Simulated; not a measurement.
A 54-atom cell of Ga(P,As) started in the zinc blende structure, site fractions P 0.037, As 0.963, short-range order -0.04 among the nearest mixed sites (0 is random, a negative value favours unlike neighbours), with one P atom per cell, an ordered arrangement of space group F-43m. The shifted k-point mesh lowers the symmetry to R3m in the relaxation, as it does for both pure end members. The mixed sublattice has 27 sites.

The mixing enthalpy is taken against the end members in the zinc blende type, relaxed in the same cell and mesh.

Calculation: PBE (plane waves to 420 eV, PAW). No spin–orbit coupling; PBE gaps are too small against experiment. Its k-point mesh 2×2×2 shifted by 0.5, 0.5, 0.5, Fermi–Dirac width 0.01 eV.

```json
[
 {"cell": "GaP", "energy at zero smearing (eV)": "-122568.116"},
 {"cell": "GaAs", "energy at zero smearing (eV)": "-233276.248"},
 {"cell": "Ga27As26P", "energy at zero smearing (eV)": "-229175.886"}
]
```

### Question
Work out the mixing enthalpy per mixed site and the interaction parameter Ω of a regular solution.

### Answer
With x = 26/27 of the second end member, ΔH = [-229175.886 − 1/27 × (-122568.116) − 26/27 × (-233276.248)] / 27 = 2.2 meV against the separate end members. Ω = ΔH / x(1 − x) ≈ 62 meV. Rounding of the energies as printed can shift the last digit of both values. Ω is rough: it rests on one dilute cell, and dividing by the small x(1 − x) magnifies any numerical error in ΔH.
